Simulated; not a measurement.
A computed series for LaNiO3: response to strain

Take LaNiO3 in the cubic perovskite structure (space group Pm-3m, No. 221; a = 3.781 Å; non-magnetic; a cell from a computed database, its experimental status unchecked) as the base. Axes: x, y, z lie along the cube axes.

Strains are applied to the cell and any free atomic positions relax; under biaxial strain the out-of-plane vector relaxes too.

The values are results of PBEsol (plane waves to 420 eV, PAW, without spin-orbit coupling), not measurements.

Candidates:
(a) isotropic strain +3.68 %
(b) tensor shear ε_xz = −2.39 %
(c) isotropic strain +2.64 %
(d) biaxial strain −1.47 %, plane normal [001], relaxed out of plane

Notes on the quantities. energy relative to the base: free energy F.

Q: Order them by energy relative to the base, lowest first.

A: (d) biaxial strain −1.47 %, plane normal [001], relaxed out of plane (+6.3 meV/atom), (b) tensor shear ε_xz = −2.39 % (+7.2 meV/atom), (c) isotropic strain +2.64 % (+40 meV/atom), (a) isotropic strain +3.68 % (+75 meV/atom)

Without a gap, meshes like the base's 12×12×12 leave anisotropic stresses uncertain by several tenths of a GPa, and small strain energies with them. Whether these cells are dynamically stable was not tested. Starting moments died away, wholly or in part, for the base; another magnetic solution may exist. No Hubbard U is applied and the magnetic state is the run's own (LaNiO3 not spin-polarised; LaNiO3 non-magnetic); other magnetic orders, which need larger cells, were not tried and can change the gap. All final runs are without spin polarisation. An odd electron count without spin: LaNiO3. Many cubic perovskites are stable only at high temperature; tilts and polar distortions were not tested.

The program is a first-principles code.
